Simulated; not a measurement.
The structure below was relaxed with PBEsol/PAW, spin-orbit coupling left out, at pressure 22.5 GPa.

```
CELL_PARAMETERS angstrom
      0.00000     2.11683     2.11683
      2.11683     0.00000     2.11683
      2.11683     2.11683     0.00000
ATOMIC_POSITIONS crystal
  Si 0.00000 0.00000 0.00000
  C  0.25000 0.25000 0.25000
```

### Question
Find the space group and the Wyckoff positions.

### Answer
Space group F-43m (No. 216); a = b = c = 4.2337 Å, α = β = γ = 90.00°

```
atom  site  symmetry       x       y       z
----  ----  --------  ------  ------  ------
Si      4a      -43m  0.0000  0.0000  0.0000
C       4c      -43m  0.2500  0.2500  0.2500
```

### Question
Describe the coordination.

### Answer
The crystal has 8 atoms in its conventional cell. Lattice parameters: a = b = c = 4.234 Å, α = β = γ = 90.00°. Si is coordinated by 4 C at 1.833 Å (tetrahedral); the 12 Si at 2.994 Å are second neighbours, not bonded to it. C is coordinated by 4 Si at 1.833 Å (tetrahedral).

Load acts through the strain it causes; cell and atoms are relaxed under it. Whether these cells are dynamically stable was not tested. Competing high-pressure phases were not computed. The cell was made from SiC in the zinc blende structure (space group F-43m, No. 216) by this change: pressure 22.5 GPa.
